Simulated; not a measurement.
**A computed series for ZrSe2: response to strain**

Start from ZrSe2 in the CdI2 type structure (space group P-3m1, No. 164; a = 3.660 Å, c = 5.841 Å; layered, stacked along the Cartesian z axis; relaxed with 0.1 eV smearing). Axes: x lies along a and z along c of the hexagonal cell.

Strains are applied to the cell and any free atomic positions relax; under biaxial strain the out-of-plane vector relaxes too.

Computed with DFT with PBEsol-D3(BJ), PAW potentials and a 420 eV plane-wave cutoff, scalar-relativistic without spin-orbit coupling.

Notes on the quantities. pressure: mean of the normal stresses, compression positive.

```tsv
variant	pressure	out-of-plane strain	shortest interatomic distance
base	0.0 GPa	–	5.018 bohr
biaxial strain −3.00 %, plane normal [001], relaxed out of plane	2.8 GPa	+1.25 %	4.986 bohr
biaxial strain −2.50 %, plane normal [001], relaxed out of plane	2.3 GPa	+1.03 %	4.991 bohr
biaxial strain −2.00 %, plane normal [001], relaxed out of plane	1.8 GPa	?	4.996 bohr
biaxial strain −1.50 %, plane normal [001], relaxed out of plane	1.4 GPa	+0.60 %	5.001 bohr
biaxial strain −1.00 %, plane normal [001], relaxed out of plane	0.9 GPa	+0.40 %	5.007 bohr
biaxial strain +0.50 %, plane normal [001], relaxed out of plane	-0.4 GPa	-0.20 %	5.024 bohr
biaxial strain +1.50 %, plane normal [001], relaxed out of plane	-1.3 GPa	-0.61 %	5.036 bohr
biaxial strain +2.50 %, plane normal [001], relaxed out of plane	-2.1 GPa	-1.02 %	5.049 bohr
biaxial strain +3.00 %, plane normal [001], relaxed out of plane	-2.4 GPa	?	?
```

Problem. Fill in the withheld entries from the trend.

Solution. 
- biaxial strain −2.00 %, plane normal [001], relaxed out of plane, out-of-plane strain: +0.81 %
- biaxial strain +3.00 %, plane normal [001], relaxed out of plane, out-of-plane strain: -1.23 %
- biaxial strain +3.00 %, plane normal [001], relaxed out of plane, shortest interatomic distance: 5.056 bohr

Whether these cells are dynamically stable was not tested. All final runs are without spin polarisation.
